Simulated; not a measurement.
Surface energy of the (310) surface of fcc Pt in its 1x1 cell, outermost plane spacing 0.63 Å in the ideal cut, worked from total energies, which count from the potentials' own zero.

Level of theory: LDA, at the PBE geometry (plane waves to 420 eV, PAW).

Slab: 17 atoms, 10.0 Å thick at the start (thin: gaps and levels are the slab's own); k 10x6x1, smearing 0.1 eV, dipole-corrected; single point; on the structure that PBE left under its start's symmetry; no spin, no spin-orbit, no U.

```tsv
quantity	value
slab, Pt17	-208156.1354 eV
bulk cell, Pt, on the slab's in-plane mesh	-12244.9453 eV
area of one face	24.920 Å²
```

**Question.** What surface energy follows, as the mean over the slab's two faces?

**Answer.** the slab holds N = 17 bulk cells, so E(slab) − N·E(bulk) = 7.935 eV. Divided by 2A = 49.84 Å² this is 159.2 meV/Å², and with 1 eV/Å² = 16.02 J/m², γ = 2.55 J/m².
